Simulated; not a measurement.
# ZrN: uniaxial stress, 3 GPa compression along z

Start from ZrN in the rock salt structure (space group Fm-3m, No. 225; a = 4.586 Å; relaxed with 0.1 eV smearing). Axes: x, y, z lie along the cube axes.

Now apply this change: uniaxial stress, 3 GPa compression along z; all other stress components relax to zero.

Calculations: plane-wave PAW DFT at the r2SCAN level (unnamed code 500 eV), scalar-relativistic without spin-orbit coupling. Γ-centred 22×22×22 mesh, Fermi–Dirac width 0.1 eV.

- Volume per atom: 12.02 Å³ (base 12.06 Å³)
- Space group: I4/mmm (No. 139) (base Fm-3m (No. 225))
- Energy relative to the base (free energy F): +0.6 meV/atom
- Band gap: zero (base zero)
- Strain response (xx, yy, zz): (+0.10, +0.10, −0.57) %
- Secant Young's modulus along z: 530 GPa
- Mean lateral Poisson ratio: 0.18

Final structure:

```
ZrN
1.0
    0.00000     2.29551     2.28022
    2.29551     0.00000     2.28022
    2.29551     2.29551     0.00000
N Zr
1 1
Direct
  0.00000   0.00000   0.00000
  0.50000   0.50000   0.50000
```

Cost of the whole job for the changed cell (relaxation, final SCF and bands): very roughly 2.5 core-minutes.

Beyond what the load breaks, stability against distortions was not tested. All final runs are without spin polarisation. An odd electron count without spin: ZrN.
